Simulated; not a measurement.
Ca(OH)2: pressure 7 GPa

Consider Ca(OH)2 (space group P-3m1, No. 164; a = 3.623 Å, c = 5.001 Å; layered).

Modification: cell and atoms relaxed at a pressure of 7 GPa.

The values are results of Kohn–Sham DFT with the PBE functional, run with PAW and 420 eV plane waves, no spin-orbit coupling, not measurements. Settings: 11×11×7 k-points, 0.05 eV Fermi–Dirac smearing.

| quantity | base | changed | shift |
|---|---|---|---|
| volume per atom | 11.37 Å³ | 9.69 Å³ | -1.68 Å³ |
| density | 2.16 g/cm³ | 2.54 g/cm³ | +0.375 g/cm³ |
| lattice parameter a | 362.3 pm | 350.9 pm | -11.48 pm |
| c/a ratio | 1.380 | 1.296 | -0.084 |
| shortest interatomic distance | 97.1 pm | 97.0 pm | -0.04 pm |
| enthalpy H = E + PV relative to the base's energy | – | +0.45 eV/atom | – |
| band gap | 4.09 eV | 4.70 eV | +0.61 eV |
| gap character | direct at Γ | direct at Γ | – |
| width of the top valence band | 0.75 eV | 0.95 eV | +0.20 eV |
| electron mass | 0.55 mₑ along c, 0.48 mₑ across (at Γ) | 0.52 mₑ along c, 0.45 mₑ across (at Γ) | – |
| valence-band top at Γ (three highest levels, from the VBM) | 0.00, 0.00, -1.07 eV | 0.00, 0.00, -1.34 eV | – |
| valley order (the lowest conduction-band minima on the path, energy above the VBM, named in the base's zone) | Γ 4.09 eV; M (1/2, 0, 0) 6.11 eV | Γ 4.70 eV; M (1/2, 0, 0) 5.78 eV | – |

Final structure:

```
CELL_PARAMETERS angstrom
      3.50853     0.00000     0.00000
     -1.75426     3.03847     0.00000
      0.00000     0.00000     4.54649
ATOMIC_POSITIONS crystal
  Ca 0.00000 0.00000 0.00000
  H  0.66667 0.33333 0.53535
  H  0.33333 0.66667 0.46465
  O  0.66667 0.33333 0.74874
  O  0.33333 0.66667 0.25126
```

Cost of the whole job for the changed cell (relaxation, final SCF and bands): about 70 core-seconds (a rough figure).

Load acts through the strain it causes; cell and atoms are relaxed under it. Masses are band curvatures over ±0.01 Å⁻¹ around the edge. Stability against distortions was not tested. Competing high-pressure phases were not computed. No dispersion term is included, though the crystal is made of layers, chains or molecules, so its spacings can come out too wide.
